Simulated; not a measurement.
Base system: As2Se3 (space group C2/m, No. 12; a = 13.331 Å, b = 3.735 Å, c = 9.268 Å, α = γ = 90.00°, β = 95.49°). This is the α-As2Te3-type structure, not the orpiment-type P2₁/c phase that As2Se3 takes at ambient conditions.

Calculations: Kohn–Sham DFT with the PBEsol functional, run with PAW and 420 eV plane waves, no SOC.

One change was made to it. Results:

The shortest interatomic distance drops by 1.164 bohr (4.628 bohr → 3.464 bohr); the band gap rises by 2.08 eV to 2.63 eV; the smallest direct gap grows by 2.03 eV to 2.65 eV; the gap character becomes indirect, Γ → Γ–M₂ (40 % along) (base: indirect, k = (0.111, 0.111, 1/4) in the run's primitive reciprocal basis → M₂).

Q: Name the change that was made.
A) As → Bi
B) Se → Te
C) Se → O

A: C, Se → O. For comparison, the band gap in the other runs: As → Bi gives 0.83 eV; Se → Te gives 0.27 eV.

Spin-orbit coupling, missing from the scalar runs, can matter with Bi and Te. Stability against distortions was not tested. As relaxed here, As2O3 and Bi2Se3 are hypothetical phases, not in the database extracts checked. As2O3 changed shape or symmetry markedly on relaxing and may have left the parent's structure type. The zero or small gap of Te3As2 can change with the level of theory.
